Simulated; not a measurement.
Step 4 of a relaxation of a melt-quenched model of amorphous Al30O49 on hcp Ru (0001). It is a model cell: composition and starting density were chosen by hand.

```xyz
127
Lattice="8.1642 0.0000 0.0000 0.0000 9.4272 0.0000 0.0000 0.0000 20.0278" Properties=species:S:1:pos:R:3 pbc="T T T"
Ru     1.4982     0.9752     0.3290
Ru     8.3081     3.2886     0.3600
Ru     1.4331     5.5652     0.3040
Ru     0.1371     7.9551     0.3844
Ru     4.2619     0.9761     0.2714
Ru     2.8708     3.2352     0.3542
Ru     4.1855     5.6145     0.3026
Ru     2.8592     8.0958     0.2786
Ru     6.9369     0.9202     0.3036
Ru     5.6144     3.2954     0.3309
Ru     6.9314     5.6199     0.3860
Ru     5.5466     7.9161     0.2996
Ru     0.1221     1.6759     2.3769
Ru     1.5203     4.0576     2.3769
Ru     0.1441     6.4180     2.4034
Ru     1.4995     8.7742     2.3853
Ru     2.8796     1.6719     2.3796
Ru     4.2294     4.0629     2.3645
Ru     2.8564     6.4384     2.3406
Ru     4.2280     8.7814     2.3648
Ru     5.5773     1.7009     2.3645
Ru     6.9405     4.0488     2.3783
Ru     5.5616     6.4199     2.3907
Ru     6.9176     8.7759     2.3898
Ru     1.5023     0.9031     4.5482
Ru     0.1498     3.2573     4.4993
Ru     1.5211     5.6536     4.5284
Ru     0.1276     8.0113     4.5822
Ru     4.2367     0.9065     4.5834
Ru     2.8887     3.2652     4.5234
Ru     4.2316     5.6271     4.5398
Ru     2.8595     8.0069     4.5595
Ru     6.9231     0.9113     4.5723
Ru     5.5877     3.2685     4.5737
Ru     6.9560     5.6297     4.5638
Ru     5.5786     7.9958     4.5860
Ru     0.1298     1.6877     6.5477
Ru     1.4807     4.0802     6.5307
Ru     0.1931     6.4514     6.5839
Ru     1.4882     8.7875     6.7206
Ru     2.8272     1.7535     6.5931
Ru     4.2209     4.0910     6.5818
Ru     2.8769     6.3950     6.5684
Ru     4.1813     8.7059     6.6581
Ru     5.5924     1.7047     6.6919
Ru     7.0222     4.0248     6.6035
Ru     5.6176     6.3575     6.6245
Ru     6.9351     8.7534     6.7160
Al     0.8459     7.5896    12.6113
Al     4.9707     0.4406    11.8811
Al     1.4697     7.9198    17.4953
Al     4.0927     2.0756     9.5057
Al     2.3677     7.4025     9.6759
Al     5.0510     5.1561    10.5063
Al     2.9851     0.8039    17.2625
Al     1.2346     2.8740     9.5047
Al     5.4683     7.8191     9.5073
Al     2.6370     0.4630    14.2663
Al     2.8276     2.5897    12.2215
Al     4.7441     5.1972    13.9225
Al     0.3280     4.2485    11.9562
Al     7.7896     5.7244    14.4876
Al     5.5871     5.9502    17.1702
Al     6.5527     2.5004    10.1518
Al     3.3324     7.2811    15.2391
Al     6.8007     8.5624    17.7045
Al     3.8356     6.9438    11.9171
Al     2.3477     3.4148    15.0731
Al     7.7317     5.4069     9.2095
Al     2.6223     5.1861    17.3586
Al     4.9130     2.9883    16.9602
Al     0.1094     9.2582     9.8192
Al     8.0539     1.1718    12.5293
Al     7.9639     4.4564    16.8670
Al     7.0084     2.7402    14.6113
Al     5.3068     0.3836    15.1070
Al     0.1968     1.3945    17.2999
Al     7.9692     8.7645    14.9623
O      3.4045     3.6584    13.5884
O      6.3905     4.4697    14.3665
O      0.8307     6.4702     9.5987
O      6.0821     6.1161     9.3668
O      3.9574     8.0948     8.6370
O      0.0564     8.9978    11.6226
O      3.4052     3.8928    16.4326
O      7.5441     7.4217    13.9164
O      2.8423     8.6756    18.2575
O      7.2989     0.8317    14.1567
O      0.0318     7.6545    18.4168
O      6.1491     4.1802    17.5191
O      5.0533     8.2361    11.2223
O      5.1759     5.6052    12.1971
O      2.3957     1.6842    15.5922
O      5.6064     7.4412    18.2686
O      4.9097     3.4845    10.1847
O      7.3151     6.0491    16.3307
O      2.6096     2.2051     8.6602
O      0.5736     5.7446    12.7568
O      3.7116     9.0327    15.7543
O      1.7684     3.5078    11.0997
O      3.5916     6.1131    10.2603
O      6.4201     8.7736    15.9884
O      1.5397     8.8695     8.8552
O      1.6221     1.6218    18.2908
O      2.1748     6.6934    16.4786
O      4.0423     5.5035    18.3325
O      6.3763     1.4668    11.6283
O      5.4490     2.1314    15.4664
O      4.3873     0.3785    13.5418
O      1.5953     8.4348    14.1817
O      1.7682     1.3847    12.9769
O      0.0237     1.6563     9.8187
O      7.3546     4.1600    10.5588
O      1.0786     4.7405    18.1491
O      6.9922     0.8169    18.2564
O      3.6957     1.4377    11.1254
O      4.3385     1.6814    18.0134
O      7.9709     2.9619    13.0359
O      5.6171     1.5920     8.8062
O      0.7006     9.2397    16.5095
O      4.6771     6.1340    15.6386
O      2.3029     7.8076    11.5053
O      7.8991     2.7017    16.2497
O      0.9737     4.5848    15.2597
O      0.4034     3.9951     8.3726
O      6.8763     8.6786     8.8947
O      3.4552     6.5754    13.6303
```

Calculation: PBE, scalar-relativistic without spin-orbit coupling (plane waves to 420 eV, PAW). Sampling: a 2×2×1 Γ-centred mesh; Fermi-Dirac width 0.1 eV; no spin polarisation.

Problem. What forces act on the atoms?

Solution. 
```
atom     Fx     Fy     Fz
----  -----  -----  -----
Ru1    0.04   0.02  -0.02
Ru2    0.00  -0.01  -0.01
Ru3    0.03   0.07   0.02
Ru4   -0.03  -0.04   0.12
Ru5   -0.02   0.01   0.15
Ru6    0.01   0.07   0.06
Ru7    0.00   0.01   0.05
Ru8   -0.02   0.00  -0.05
Ru9   -0.01  -0.05   0.09
Ru10  -0.03   0.05  -0.07
Ru11   0.00   0.08  -0.03
Ru12  -0.02  -0.04   0.10
Ru13   0.05   0.00  -0.02
Ru14  -0.01   0.03   0.04
Ru15  -0.01   0.05  -0.08
Ru16  -0.01  -0.01   0.00
Ru17   0.00  -0.03  -0.06
Ru18   0.01   0.00   0.02
Ru19  -0.02  -0.01   0.00
Ru20  -0.02   0.02   0.01
Ru21   0.01  -0.04  -0.01
Ru22  -0.01   0.02   0.09
Ru23   0.04   0.00   0.04
Ru24   0.06  -0.02  -0.03
Ru25   0.04  -0.01   0.00
Ru26   0.02   0.04  -0.09
Ru27   0.06   0.00  -0.01
Ru28   0.03   0.10  -0.05
Ru29   0.02   0.01   0.01
Ru30   0.05   0.07   0.04
Ru31  -0.04   0.04  -0.04
Ru32   0.01   0.04  -0.03
Ru33  -0.02  -0.03  -0.02
Ru34  -0.01   0.01   0.00
Ru35  -0.06   0.00   0.03
Ru36  -0.02   0.04   0.00
Ru37   0.00  -0.02   0.08
Ru38   0.13   0.01   0.03
Ru39  -0.01  -0.03   0.09
Ru40   0.00  -0.01  -0.07
Ru41   0.11   0.00   0.03
Ru42  -0.01  -0.01  -0.01
Ru43   0.01  -0.05   0.07
Ru44   0.04   0.05   0.01
Ru45  -0.02  -0.03  -0.16
Ru46  -0.30  -0.04   0.01
Ru47  -0.04   0.00  -0.06
Ru48  -0.02   0.03  -0.08
Al49   0.07   0.13  -0.12
Al50  -0.03  -0.05  -0.08
Al51  -0.12   0.06   0.36
Al52  -0.13   0.03  -0.29
Al53  -0.11   0.09  -0.22
Al54   0.10  -0.03  -0.22
Al55  -0.18   0.09   0.37
Al56   0.07   0.17  -0.52
Al57   0.16   0.09  -0.30
Al58   0.03  -0.07   0.05
Al59   0.04  -0.02  -0.03
Al60  -0.09  -0.06  -0.03
Al61  -0.17   0.00  -0.22
Al62   0.07   0.02   0.21
Al63   0.02  -0.04   0.43
Al64  -0.01  -0.10  -0.13
Al65  -0.05   0.04   0.27
Al66  -0.03  -0.05   0.26
Al67  -0.08   0.10  -0.04
Al68  -0.06  -0.03   0.14
Al69   0.04  -0.05  -0.07
Al70  -0.07  -0.10   0.34
Al71   0.07   0.07   0.23
Al72  -0.07  -0.13  -0.31
Al73   0.00   0.05  -0.23
Al74   0.11  -0.04   0.26
Al75  -0.03  -0.04   0.17
Al76   0.12   0.11   0.01
Al77   0.15   0.01   0.31
Al78   0.12  -0.12   0.23
O79   -0.03   0.05   0.01
O80   -0.03   0.06  -0.10
O81    0.17   0.05  -0.09
O82   -0.03  -0.06   0.20
O83   -0.11  -0.08   0.11
O84   -0.04  -0.05   0.12
O85    0.03  -0.11  -0.22
O86   -0.07  -0.03  -0.02
O87   -0.06   0.02  -0.13
O88   -0.02   0.04  -0.07
O89    0.06   0.04  -0.13
O90   -0.05  -0.02   0.00
O91   -0.04   0.02   0.17
O92   -0.09   0.01   0.11
O93    0.04  -0.02  -0.11
O94    0.06  -0.08  -0.18
O95    0.10   0.02  -0.01
O96    0.01   0.06  -0.18
O97   -0.06   0.14   0.24
O98    0.02  -0.03   0.06
O99   -0.09  -0.10  -0.09
O100   0.05   0.04   0.13
O101  -0.04  -0.04   0.09
O102  -0.04   0.01  -0.16
O103  -0.05  -0.16   0.22
O104   0.03  -0.10  -0.16
O105   0.06   0.04  -0.18
O106   0.00   0.04  -0.21
O107  -0.02  -0.03   0.09
O108  -0.02  -0.03  -0.12
O109  -0.11   0.00   0.03
O110  -0.07   0.08  -0.07
O111   0.00   0.03  -0.02
O112  -0.13  -0.03   0.11
O113   0.10  -0.08   0.14
O114   0.02  -0.08  -0.14
O115   0.08  -0.01  -0.18
O116   0.00   0.03   0.15
O117  -0.04  -0.03  -0.22
O118   0.03  -0.06   0.07
O119   0.12   0.05   0.26
O120  -0.03  -0.05  -0.28
O121  -0.02   0.00  -0.22
O122   0.07  -0.12   0.15
O123   0.02   0.01  -0.20
O124   0.05  -0.05  -0.15
O125   0.11   0.00   0.14
O126   0.04  -0.03   0.21
O127   0.09   0.11  -0.16
```
(forces in eV/Å)
